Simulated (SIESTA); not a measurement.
SIESTA run on Ti2C (P1, 3 atoms in the cell): self-consistent single point.

Method of the run: GGA PBEsol, numerical atomic orbitals TZP, PseudoDojo PBEsol standard norm-conserving potentials (rewritten from UPF to PSML) (SIESTA 5.4.2).

The change in words: atoms moved at random. Reference geometry:
```
CELL_PARAMETERS angstrom
      1.52098     0.87814     4.75215
     -1.52098     0.87814     4.75215
      0.00000    -1.75628     4.75215
ATOMIC_POSITIONS crystal
  Ti 0.24550 0.24550 0.24550
  Ti 0.75450 0.75450 0.75450
  C  0.50000 0.50000 0.50000
```

Reference input (self-consistent single point, DFT, GGA PBEsol, numerical atomic orbitals TZP, PseudoDojo PBEsol standard norm-conserving potentials (rewritten from UPF to PSML)): XC.functional = GGA; XC.authors = PBEsol; potentials = PseudoDojo PBEsol standard; PAO.BasisSize = TZP; PAO.EnergyShift = 0.01 Ry; MeshCutoff = 300 Ry; kgrid.MonkhorstPack = 13 13 13; OccupationFunction = FD; ElectronicTemperature = 0.136 eV; MaxSCFIterations = 150; SCF.Mixer.Method = Broyden; SCF.Mixer.Weight = 0.2. This run's input differs from it in these lines:

```diff
@@ -18,5 +18,5 @@
 %block AtomicCoordinatesAndAtomicSpecies
-    -0.000000000    0.000000245    3.499947165  1
-     0.000000000    0.000000755   10.756514835  1
-     0.000000000    0.000000500    7.128231000  2
+     0.017917133    0.025192259    3.500355850  1
+    -0.035295839    0.009154464   10.792593189  1
+     0.017381748   -0.034345223    7.091743962  2
 %endblock AtomicCoordinatesAndAtomicSpecies
```

Output, abridged:

```
        iscf     Eharris(eV)        E_KS(eV)     FreeEng(eV)     dDmax    Ef(eV) dHmax(eV)
   scf:    1    -3339.189832    -3380.596005    -3380.679605  1.548685 -5.128520 12.698067
   scf:    2    -3395.773197    -3390.372655    -3390.471638  0.197986 -5.777818  4.292705
   scf:    3    -3391.461796    -3391.268989    -3391.374178  0.079737 -6.155106  2.014482
   scf:    4    -3391.280593    -3391.345850    -3391.451184  0.024764 -6.227571  1.330369
   scf:    5    -3391.400000    -3391.396952    -3391.504225  0.023778 -6.335570  0.282209
   [... 2 lines left out ...]
   scf:    8    -3391.399764    -3391.399776    -3391.508836  0.000489 -6.375200  0.037604
   scf:    9    -3391.400009    -3391.399916    -3391.508905  0.000715 -6.372193  0.001684
   scf:   10    -3391.399925    -3391.399921    -3391.508906  0.000118 -6.372074  0.000800
   scf:   11    -3391.399926    -3391.399923    -3391.508906  0.000047 -6.372092  0.000592
SCF Convergence by DM+H criterion
max |DM_out - DM_in|         :     0.0000468285
max |H_out - H_in|      (eV) :     0.0005923712
SCF cycle converged after 11 iterations

Using DM_out to compute the final energy and forces

siesta: E_KS(eV) =            -3391.3999

siesta: E_KS - E_eggbox =     -3391.3999

siesta: Atomic forces (eV/Ang):
     1   -0.137317   -0.558589    0.368725
     2    0.728808   -0.430018   -1.165603
     3   -0.592670    0.989794    0.795817
   Tot   -0.001179    0.001186   -0.001060
   Max    1.165603
   Res    0.707564    sqrt( Sum f_i^2 / 3N )
   Max    1.165603    constrained

Stress tensor Voigt[x,y,z,yz,xz,xy] (kbar):      -29.71      -27.92      -45.23        6.58       34.45       14.00
(Free)E + p*V (eV/cell)    -3390.6939
Target enthalpy (eV/cell)    -3391.5089

   [... lines left out ...]
siesta: FreeEng =     -3391.508906
   [... lines left out ...]
siesta:    -0.018543    0.008738    0.021503
siesta:     0.008738   -0.017427    0.004106
siesta:     0.021504    0.004106   -0.028231

siesta: Cell volume =         38.082687 Ang**3

siesta: Pressure (static):
siesta:                Solid            Molecule  Units
siesta:           0.00023308          0.00077917  Ry/Bohr**3
siesta:           0.02140031          0.07154039  eV/Ang**3
siesta:          34.28706993        114.62033435  kBar
```

The run converged in 11 iterations. Against the reference run the free energy goes up by 27.5 meV/atom, the pressure goes from 0.92 to 3.43 GPa and the largest force goes from 0.258 to 1.440 eV/Å.

The starting cell comes from a database of computed structures (which also holds hypothetical and non-ambient phases and stackings), without a prior relaxation at this level. Its lattice was rescaled by a random factor within 2.5 % of one. For this run, on top of that: atoms moved at random. Spin polarisation is off. Values carry the incompleteness of an atom-centred basis. Most of the pressure of about 3 GPa comes from the displaced atoms, since the same cell has 0.92 GPa in the reference geometry. Forces in this geometry exceed 1 eV/Å.

Cost on one core of a shared machine: roughly 5 min.
